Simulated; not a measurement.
Consider the surface energy of the Ir(111) slab, the mean of its two faces. Reaction: 7 Ir (fcc) → cell A.

A: a slab of Ir (fcc, Fm-3m) cut along (111), 7 atoms, hexagonal cell of 2.74 Å (6.5 Å²), symmetry P-3m1, 13.3 Å thick under 16 Å of vacuum, in-plane vectors held at the crystal's; planes from bottom to top: Ir × 7; all atoms within 0.5 Å of the crystal's sites, so no reconstruction; spin state with PBE: run without spin.

Method: PAW, neutral cells at 0 K with nuclei at rest, on structures from PBE. The program runs with its default PAW set. Other levels take these structures. The lattices are those relaxed with PBE, so at other levels the solids can be strained, which adds to the spread. A dispersion term (D3(BJ), or D4 for r2SCAN) was computed beside these levels and is taken off wherever the name lacks it. The runs are scalar-relativistic, without spin-orbit coupling.

Measured surface energy, not of this face alone: 3.00 J/m² (average face, approximate extrapolation to 0 K; as tabulated in arXiv:mtrl-th/9602003). It is no value for one ideal face, so it sets the scale and ranks no level.

**Question.** What do the levels (PBE, LDA, PBEsol, RPBE, r2SCAN) give beside the measured value?

**Answer.** 
```csv
Level,computed (J/m²),computed less measured
PBE,2.29,-0.71
LDA,2.87,-0.13
PBEsol,2.71,-0.29
RPBE,2.06,-0.94
r2SCAN,2.55,-0.45
```

The levels span 0.81 J/m², from RPBE (2.06) to LDA (2.87).
